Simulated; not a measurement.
## ZnS, thickness series

The reference is ZnS in the zinc blende structure (space group F-43m, No. 216; a = 5.443 Å). Axes: x, y, z lie along the cube axes.

Free-standing slabs (2 atom(s) a layer) normal to [110] with 15 Å of vacuum; in-plane cell held at bulk.

Levels (PAW, earlier PAW set): PBE (420 eV, without spin-orbit coupling); r2SCAN (500 eV, scalar-relativistic without spin-orbit coupling).

The base cell above is that of PBE; each level relaxes its own structures.

```tsv
case	shift of the gap caused by the change, PBE	shift of the gap caused by the change, r2SCAN
1 layer	+0.34 eV	+0.17 eV
2 layers	+0.80 eV	+0.64 eV
3 layers	+0.41 eV	+0.17 eV
4 layers	+0.41 eV	+0.31 eV
5 layers	+0.32 eV	+0.24 eV
6 layers	+0.28 eV	+0.21 eV
7 layers	+0.24 eV	+0.18 eV
```

PBE lies above r2SCAN in every row, by 0.06 eV to 0.25 eV. They disagree on the order of several pairs: the shifts of 1 layer and 3 layers lie above those of 5 and 6 layers in PBE, but below them in r2SCAN.

No phonon test of stability was made. The single layer started flat and stayed so, since its mirror plane leaves no force out of the plane.
